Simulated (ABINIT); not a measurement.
ABINIT run on NaY₃ (Fm-3m, 4 atoms in the cell): self-consistent single point

Level of theory: LDA (PW92), norm-conserving pseudopotentials (PseudoDojo nc-sr-04 LDA standard) (plane waves; ABINIT).

Input as run:

```
# NaY3, PseudoDojo nc-sr-04 LDA standard
pp_dirpath "./"
pseudos "Na.upf, Y.upf"
acell 3*1.0 Angstrom
rprim
        -0.0000000000    3.9834480000    3.9834480000
         3.9834480000   -0.0000000000    3.9834480000
         3.9834480000    3.9834480000   -0.0000000000
natom 4
ntypat 2
znucl 11 39
typat 1 2 2 2
xred
         0.0000000000    0.0000000000    0.0000000000
         0.2500000000    0.2500000000    0.2500000000
         0.7500000000    0.7500000000    0.7500000000
         0.5000000000    0.5000000000    0.5000000000
ecut 1197 eV
occopt 3
tsmear 0.1 eV
nband 28
kptopt 1
ngkpt 4 4 4
nshiftk 1
shiftk 0 0 0
nstep 60
toldfe 1.0e-09
prtwf 0
prtden 0
```

Log, with long lists cut:

```
 Symmetries : space group Fm -3 m (#225); Bravais cF (face-center cubic)

 -outvars: echo values of preprocessed input variables --------
            acell      1.8897261329E+00  1.8897261329E+00  1.8897261329E+00 Bohr
             ecut      4.39889425E+01 Hartree
              ixc       -1012
         kptrlatt        4    0    0      0    4    0      0    0    4
          kptrlen      4.25826819E+01
            natom           4
            nband          28
            ngfft          64      64      64
             nkpt           8
            nstep          60
             nsym          48
           ntypat           2
           occopt           3
            rprim     -0.0000000000E+00  3.9834480000E+00  3.9834480000E+00
                       3.9834480000E+00 -0.0000000000E+00  3.9834480000E+00
                       3.9834480000E+00  3.9834480000E+00 -0.0000000000E+00
          spgroup         225
           toldfe      1.00000000E-09 Hartree
           tsmear      3.67493254E-03 Hartree
            typat      1  2  2  2
             xred      0.0000000000E+00  0.0000000000E+00  0.0000000000E+00
                       2.5000000000E-01  2.5000000000E-01  2.5000000000E-01
                       7.5000000000E-01  7.5000000000E-01  7.5000000000E-01
                       5.0000000000E-01  5.0000000000E-01  5.0000000000E-01
            znucl       11.00000   39.00000

== DATASET  1 ==================================================================

 Real(R)+Recip(G) space primitive vectors, cartesian coordinates (Bohr,Bohr^-1):
 R(1)=  0.0000000  7.5276258  7.5276258  G(1)= -0.0664220  0.0664220  0.0664220
 R(2)=  7.5276258  0.0000000  7.5276258  G(2)=  0.0664220 -0.0664220  0.0664220
 R(3)=  7.5276258  7.5276258  0.0000000  G(3)=  0.0664220  0.0664220 -0.0664220
 Unit cell volume ucvol=  8.5310809E+02 bohr^3
 Angles (23,13,12)=  6.00000000E+01  6.00000000E+01  6.00000000E+01 degrees

 getcut: wavevector=  0.0000  0.0000  0.0000  ngfft=  64  64  64
         ecut(hartree)=     43.989   => boxcut(ratio)=   2.01359

12 -1012 1 -1 1968                            pspcod,pspxc,lmax,lloc,mmax
     nproj     2     2     0

12 -1012 2 -1 1724                            pspcod,pspxc,lmax,lloc,mmax
     nproj     2     2     2

   2.72369045E+03                                ecore*ucvol(ha*bohr**3)

_setup2: Arith. and geom. avg. npw (full set) are   11878.703   11878.681

--- !BeginCycle
solver: {iscf: 7, nstep: 60, nline: 4, wfoptalg: 0, }
tolerances: {toldfe: 1.00E-09, }
...

     iter   Etot(hartree)      deltaE(h)  residm     vres2
 ETOT  1  -168.05385532137    -1.681E+02 1.814E-01 4.607E+01
 ETOT  2  -168.14366250442    -8.981E-02 7.342E-03 1.727E+01
 ETOT  3  -168.14484932518    -1.187E-03 2.817E-03 4.898E-01
 ETOT  4  -168.14488131137    -3.199E-05 7.769E-04 1.305E-02
 ETOT  5  -168.14488210894    -7.976E-07 4.160E-04 1.683E-03
 ETOT  6  -168.14488221890    -1.100E-07 1.089E-04 1.839E-04
 ETOT  7  -168.14488223288    -1.399E-08 5.870E-05 6.856E-06
 ETOT  8  -168.14488223340    -5.142E-10 3.490E-05 2.301E-07
 ETOT  9  -168.14488223344    -3.780E-11 5.173E-05 1.835E-08

 At SCF step    9, etot is converged :
  for the second time, diff in etot=  3.780E-11 < toldfe=  1.000E-09

 Cartesian components of stress tensor (hartree/bohr^3)
  sigma(1 1)=  7.61903729E-05  sigma(3 2)=  0.00000000E+00
  sigma(2 2)=  7.61903729E-05  sigma(3 1)=  0.00000000E+00
  sigma(3 3)=  7.61903729E-05  sigma(2 1)=  0.00000000E+00

 ----iterations are completed or convergence reached----

 reduced coordinates (array xred) for    4 atoms
       0.000000000000      0.000000000000      0.000000000000
       0.250000000000      0.250000000000      0.250000000000
       0.750000000000      0.750000000000      0.750000000000
       0.500000000000      0.500000000000      0.500000000000
 cartesian forces (eV/Angstrom) at end:
    1     -0.00000000000000     0.00000000000000    -0.00000000000000
    2     -0.00000000000000    -0.00000000000000     0.00000000000000
    3      0.00000000000000    -0.00000000000000     0.00000000000000
    4     -0.00000000000000     0.00000000000000    -0.00000000000000
 frms,max,avg= 4.1482987E-30 7.1850641E-30   0.000E+00  0.000E+00  0.000E+00 e/A
 length scales=  1.889726132886  1.889726132886  1.889726132886 bohr
              =  1.000000000000  1.000000000000  1.000000000000 angstroms
 Fermi (or HOMO) energy (hartree) =   0.21317   Average Vxc (hartree)=  -0.34362
 Eigenvalues (hartree) for nkpt=   8  k points:
 kpt#   1, nband= 28, wtk=  0.01563, kpt=  0.0000  0.0000  0.0000 (reduced coord)
  -1.66615   -1.36467   -1.36376   -1.35383   -0.65700   -0.65700   -0.65700   -0.63147
  -0.63147   -0.63147   -0.63133   -0.63133   -0.63133   -0.61808   -0.61808   -0.61808
   0.04621    0.18116    0.18116    0.20375    0.20375    0.20375    0.22948    0.22948
   0.22948    0.32612    0.32613    0.32615
      occupation numbers for kpt#   1
   2.00000    2.00000    2.00000    2.00000    2.00000    2.00000    2.00000    2.00000
   2.00000    2.00000    2.00000    2.00000    2.00000    2.00000    2.00000    2.00000
   2.00000    1.99967    1.99967    1.85688    1.85688    1.85688    0.02334    0.02334
   0.02334    0.00000    0.00000    0.00000
 prteigrs : prtvol=0 or 1, do not print more k-points.

--- !EnergyTerms
comment             : Components of total free energy in Hartree
kinetic             :  6.22496065279725E+01
hartree             :  3.86753834666951E+01
xc                  : -3.03248294548898E+01
Ewald energy        : -1.06968152244534E+02
psp_core            :  3.19266748053235E+00
local_psp           : -1.32783156098752E+02
non_local_psp       : -2.17882987465884E+00
internal            : -1.68137310197635E+02
'-kT*entropy'       : -7.57203580164322E-03
total_energy        : -1.68144882233437E+02
total_energy_eV     : -4.57545493454854E+03
band_energy         : -2.50682837357666E+01
...

-Cartesian components of stress tensor (GPa)         [Pressure= -2.2416E+00 GPa]
- sigma(1 1)=  2.24159778E+00  sigma(3 2)=  0.00000000E+00
- sigma(2 2)=  2.24159778E+00  sigma(3 1)=  0.00000000E+00
- sigma(3 3)=  2.24159778E+00  sigma(2 1)=  0.00000000E+00

 Calculation completed.
```

The run converged in 9 iterations.

The starting cell comes from a database of computed structures (which also holds hypothetical and non-ambient phases and stackings), without a prior relaxation at this level. Its lattice was rescaled by a random factor within 2.5 % of one.

Cost on one core of a shared machine: roughly 2 min.
